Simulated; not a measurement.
# MgSe, alloy series

Start from MgSe in the rock salt structure (space group Fm-3m, No. 225; a = 5.5084 Å).

The other end (x = 1) is MgO in the rock salt structure (space group Fm-3m, No. 225): 9.62 Å³/atom, gap 4.46 eV.

O replaces a fraction x of Se; each row is one arrangement (x, atoms in the cell, starting space group or random), fully relaxed.

Calculations: PBE, PAW, 420 eV (spin-orbit coupling left out).

Notes on the quantities. gap character: in this cell's own zone, which can be folded.

```csv
case,gap character,density,mixing energy,shortest interatomic distance
base,–,4.10 g/cm³,–,2.754 Å
"x(O) = 0.25, 8 atoms, Cmmm",direct at Γ,3.93 g/cm³,+0.248 eV/atom,2.090 Å
"x(O) = 0.25, 8 atoms, Pm-3m",direct at Γ,3.92 g/cm³,+0.331 eV/atom,2.646 Å
"x(O) = 0.333, 6 atoms, Immm","indirect, X → Γ",4.00 g/cm³,+0.251 eV/atom,2.271 Å
"x(O) = 0.5, 8 atoms, P4/nmm",(withheld),3.57 g/cm³,(withheld),(withheld)
"x(O) = 0.5, 4 atoms, P4/mmm",direct at Γ,3.75 g/cm³,+0.530 eV/atom,2.483 Å
"x(O) = 0.75, 8 atoms, I4/mmm",direct at Γ,3.63 g/cm³,+0.382 eV/atom,1.969 Å
"x(O) = 0.75, 8 atoms, Cmmm",direct at Γ,3.73 g/cm³,+0.359 eV/atom,2.163 Å
```

### Question
What belongs in the blanks?

### Answer

- x(O) = 0.5, 8 atoms, P4/nmm, gap character: indirect, near R → Γ (the 9 × 9 × 4 k-mesh doesn't hold R itself, so the exact place of the valence band top is open)
- x(O) = 0.5, 8 atoms, P4/nmm, mixing energy: +0.256 eV/atom
- x(O) = 0.5, 8 atoms, P4/nmm, shortest interatomic distance: 1.952 Å

These are small ordered cells, not random alloys; other orderings at the same x differ. No phonon test of stability was made. k-point labels follow each cell's own Brillouin zone.
